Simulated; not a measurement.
Start from Ag in the fcc (Cu type) structure (space group Fm-3m, No. 225; a = 4.1483 Å; relaxed with 0.1 eV smearing). Axes: x, y, z lie along the cube axes.

The values are results of PBE (plane waves to 420 eV, PAW, scalar-relativistic without spin-orbit coupling), not measurements.

Base values:

| Item | Value |
|---|---|
| Pressure | 0.0 GPa |
| Shortest interatomic distance | 2.933 Å |

Perturbation: tensor shear ε_xy = +2.00 % (engineering shear γ = 0.0400), atoms relaxed at fixed cell.

### Question
Predict the new pressure.

### Answer
The pressure (mean of the normal stresses, compression positive) goes from zero to 0.2 GPa.

### Question
What happens to the shortest interatomic distance?

### Answer
The shortest interatomic distance shrinks by 0.0587 Å (2.933 Å → 2.875 Å).

### Question
How does this affect the energy relative to the base?

### Answer
The energy goes up by 3.5 meV/atom.

The cells carry an imposed strain or load. No phonon test of stability was made.

The program is a code for electronic structure.
